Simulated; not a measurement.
Start of a relaxation of cubic SrTiO3 (0 0 1) on zinc-blende GaAs (0 0 1) (film strained to the substrate, started from cuts of the bulks and a machine-learned relaxation; slabs As5Ga6 and Sr3Ti3O9, which can lie off the formulas), prepared with a machine-learned potential:

```xyz
26
Lattice="4.0628 0.0000 0.0735 0.0000 4.0628 -0.0256 -1.1693 -0.8611 28.0376" Properties=species:S:1:pos:R:3 pbc="T T T"
As     0.4738     1.9951     2.2680
As     0.1611     1.9920     8.1813
As     2.3043    -0.0150     5.2876
As     0.0977     2.1120    14.0110
As     2.1783    -0.0226    11.1409
Ga     0.2980    -0.0129     3.8401
Ga     2.5895     1.3965     0.9922
Ga     0.1789    -0.0265     9.6634
Ga     2.2125     2.0313     6.7522
Ga    -0.4018     0.1017    15.3119
Ga     2.1728     2.0063    12.5299
Sr    -0.2550     2.6749    19.1624
Ti     1.8332     0.6451    17.4007
O     -0.1827     0.4376    17.2518
O      1.8268     2.4335    17.4800
O      1.8190     0.4326    19.2892
Sr    -0.3774     2.6434    23.0598
Ti     1.6866     0.6342    21.2195
O     -0.2286     0.5100    21.1873
O      1.7722     2.5001    21.2251
O      1.7668     0.4856    23.1639
Sr    -0.4879     2.6043    26.8312
Ti     1.6018     0.5895    25.0972
O     -0.3151     0.5401    25.0523
O      1.6727     2.5500    25.0783
O      1.7103     0.5462    27.0894
```

Calculation: PBE (plane waves to 420 eV, PAW). No spin–orbit coupling; the runs are not spin-polarised. Its k-point mesh 6×6×1, Fermi–Dirac width 0.05 eV.

Held fixed: cell quantities a, b, gamma; free forces relaxed under 0.04 eV/Å.

Task: What does it relax into, and how much energy is released?

Result: The energy falls by 0.648 eV, and the end has space group P1.

```xyz
26
Lattice="4.0615 0.0002 0.1248 -0.0005 4.0629 -0.0067 -0.8090 -0.7322 27.7178" Properties=species:S:1:pos:R:3 pbc="T T T"
As     0.5795     2.4164     2.0628
As     0.3907     2.3927     7.9553
As     2.5141     0.3467     5.1462
As     0.2555     2.3731    13.7393
As     2.3210     0.3659    10.8931
Ga     0.5272     0.3937     3.6534
Ga     2.6408     1.1018     1.2266
Ga     0.3357     0.3635     9.4078
Ga     2.4661     2.3790     6.5963
Ga    -0.5961     0.3333    14.9537
Ga     2.3443     2.3999    12.3394
Sr    -0.0773     2.5996    18.8995
Ti     1.9597     0.6332    17.2397
O      0.1195     0.4383    17.1287
O      2.0756     2.4196    17.3330
O      2.1438     0.3827    19.1936
Sr    -0.1407     2.5399    22.8403
Ti     1.9178     0.5488    21.0453
O      0.0623     0.4079    21.0857
O      2.0519     2.4015    21.1547
O      2.0549     0.3658    23.0923
Sr    -0.2065     2.4625    26.6257
Ti     1.8380     0.4938    24.9355
O     -0.0295     0.3936    24.9658
O      1.9522     2.3895    25.0259
O      1.9730     0.3705    27.0062
```
